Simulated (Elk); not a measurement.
Input and output of a self-consistent single point for K2Se (Fm-3m, 3 atoms in the cell) (Elk).

Computed with PBEsol, all-electron FP-LAPW, Elk's shipped species files, APW+lo basis with extra local orbitals (Elk 10.2.4).

```yaml
crystal:
  lattice:
    - [0.00000, 3.83595, 3.83595]
    - [3.83595, 0.00000, 3.83595]
    - [3.83595, 3.83595, 0.00000]
  atoms:
    - { symbol: K, position: [0.25000, 0.25000, 0.25000] }
    - { symbol: K, position: [0.75000, 0.75000, 0.75000] }
    - { symbol: Se, position: [0.00000, 0.00000, 0.00000] }
```

Reference input (self-consistent single point, DFT, LDA (PW92), all-electron FP-LAPW, Elk's shipped species files, APW+lo basis with extra local orbitals): xctype = 3; rgkmax = 8; stype = 0; swidth = 0.0001 Ha; ngridk = 8 8 8; gmaxvr = 14 1/bohr; nxlo = 2; lorbcnd = true; lmaxi = 3. This run's input differs from it in these lines:

```diff
@@ -4,3 +4,3 @@
 xctype
-  3
+  22
```

The program printed (abridged):

```
│ Self-consistent loop started │
│ Loop number : 1 │
 total energy                :     -3642.19957418
│ Loop number : 2 │
 total energy                :     -3642.01022430
RMS change in Kohn-Sham potential (target) :   0.2582126627     (  0.1000000000E-05)
Absolute change in total energy (target)   :   0.1893498821     (  0.1000000000E-03)
│ Loop number : 3 │
 total energy                :     -3641.37511192
RMS change in Kohn-Sham potential (target) :   0.2429290837     (  0.1000000000E-05)
Absolute change in total energy (target)   :   0.6824498495     (  0.1000000000E-03)
│ Loop number : 4 │
   [... lines left out ...]
Absolute change in total energy (target)   :   0.4711267188E-03 (  0.1000000000E-03)
│ Loop number : 14 │
 total energy                :     -3631.45234146
RMS change in Kohn-Sham potential (target) :   0.4466635390E-06 (  0.1000000000E-05)
Absolute change in total energy (target)   :   0.1190549810E-03 (  0.1000000000E-03)
│ Loop number : 15 │
 total energy                :     -3631.45234763
RMS change in Kohn-Sham potential (target) :   0.1382815421E-06 (  0.1000000000E-05)
Absolute change in total energy (target)   :   0.2359157679E-04 (  0.1000000000E-03)
Convergence targets achieved

│ Loop number : 16 │

Energies :
 Fermi                       :     0.302907154315E-01
 total energy                :     -3631.45234858

Density of states at Fermi energy :   0.8375524589E-05
 (states/Hartree/unit cell)

Estimated indirect band gap :   0.7639741201E-01
 from k-point     21 to k-point      1
Estimated direct band gap   :   0.8159164858E-01
 at k-point      1

Charges :
 core                        :    38.00000000
 valence                     :    34.00000000
 interstitial                :    4.324209934
 muffin-tins (core leakage)
  species :    1 (K)
   atom    1                 :    17.60037790     (  0.1155742275E-06)
   atom    2                 :    17.60037790     (  0.1155742275E-06)
  species :    2 (Se)
   atom    1                 :    32.47503427     (  0.5881606276E-04)
 total in muffin-tins        :    67.67579007
 total calculated charge     :    72.00034101
 total charge                :    72.00000000
 error                       :   0.3410119042E-03

│ Self-consistent loop stopped │
```

The run converged in 16 iterations. The count includes the last loop, which Elk runs after its targets are met. Against the reference run the gap on the mesh goes from 1.916 to 2.079 eV.

The starting cell comes from a database of computed structures (which also holds hypothetical and non-ambient phases and stackings), without a prior relaxation at this level. Values depend on the basis (sphere radii, cutoffs, local orbitals), which need not be converged.
